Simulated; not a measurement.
Consider the following.

```xyz
2
Lattice="0.0000 2.7481 2.7481 2.7481 0.0000 2.7481 2.7481 2.7481 0.0000" Properties=species:S:1:pos:R:3 pbc="T T T"
As     4.1221     4.1221     4.1221
Al     0.0000     0.0000     0.0000
```

No spin polarisation.

Calculations: r2SCAN (plane waves to 500 eV, PAW, no spin-orbit coupling), earlier PAW set. Settings: 10×10×10 k-points, 0.05 eV Fermi–Dirac smearing.

**Question.** Predict the band gap and hole mass.

**Answer.** Band gap: 1.65 eV
Hole mass (degenerate bands, along [100]): 0.17, 0.45, 0.45 mₑ (at Γ)

Load acts through the strain it causes; cell and atoms are relaxed under it. Masses are band curvatures over ±0.01 Å⁻¹ around the edge. No phonon test of stability was made. Tetrahedral semiconductors of this kind turn to denser phases somewhere between about 1 and 50 GPa; those were not computed, so compressed cells here can lie past the real transition. The cell was made from AlAs in the zinc blende structure (space group F-43m, No. 216) by this change: pressure 9 GPa.

The program is a code for electronic structure.
